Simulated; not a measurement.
Consider the following.

Host crystal: wurtzite ZnO, with a band gap (PBE, scalar-relativistic without spin-orbit coupling).

End structure of Cl on the 1x1 (10-10) surface of wurtzite ZnO (cut with top plane O + Zn), one in a 2x1 cell, started at the site 'top Zn':

```
CELL_PARAMETERS angstrom
      6.55898     0.00000     0.00000
      0.00000     5.29379     0.00000
      0.00000     0.00000    28.50000
ATOMIC_POSITIONS crystal
  O  0.25000 0.37743 0.33452
  O  0.75000 0.37743 0.33452
  Zn 0.25000 0.03125 0.34633
  Zn 0.75000 0.03125 0.34633
  O  0.00000 0.87215 0.36753
  O  0.50000 0.87215 0.36753
  Zn 0.00000 0.49479 0.36289
  Zn 0.50000 0.49479 0.36289
  O  0.00000 0.37176 0.43285
  O  0.50000 0.37176 0.43285
  Zn 0.00000 0.99599 0.43628
  Zn 0.50000 0.99599 0.43628
  O  0.25000 0.87015 0.46746
  O  0.75000 0.87015 0.46746
  Zn 0.25000 0.49048 0.46515
  Zn 0.75000 0.49048 0.46515
  O  0.25000 0.36975 0.53192
  O  0.75000 0.37176 0.53249
  Zn 0.25000 0.99110 0.53463
  Zn 0.75000 0.99260 0.53482
  O  0.00032 0.86988 0.56622
  O  0.49968 0.86988 0.56622
  Zn 0.00280 0.49228 0.56524
  Zn 0.49720 0.49228 0.56524
  O  0.00283 0.36302 0.63171
  O  0.49717 0.36302 0.63171
  Zn 0.99871 0.98689 0.63582
  Zn 0.50129 0.98689 0.63582
  O  0.25000 0.84030 0.65966
  O  0.75000 0.86135 0.66304
  Zn 0.25000 0.48293 0.66999
  Zn 0.75000 0.51178 0.65373
  Cl 0.25000 0.23561 0.73223
```

Set-up: 33 atoms, 9.6 Å thick at the start under the adsorbate (thin: gaps and levels are the slab's own); mesh 3x4x1; 0.01 eV smearing; dipole correction on; single point; on the structure that PBE left under its start's symmetry; spin-polarised, ending with about 1.0 μB a cell, a value that depends on the mesh; orders that need a larger cell were not tried, no spin-orbit, no U, no dispersion correction. The slab shows no gap over 0.04 eV on its mesh. The program's check for a lower electronic state was not made. At the end it is bonded to Zn. In D3-corrected PBE it is, or lies within 0.03 eV of, the lowest of the starts that converged.

A negative adsorption energy means that the adsorbate is more stable on the surface than in its reference.

What is the computed adsorption energy against ½ Cl2(g) at the same level (r2SCAN, at the PBE geometry and the start's symmetry)?

-0.39 eV

What change of the step from the bottom to the top vacuum level, against the clean slab does r2SCAN, at the PBE geometry and the start's symmetry give?

1.45 eV
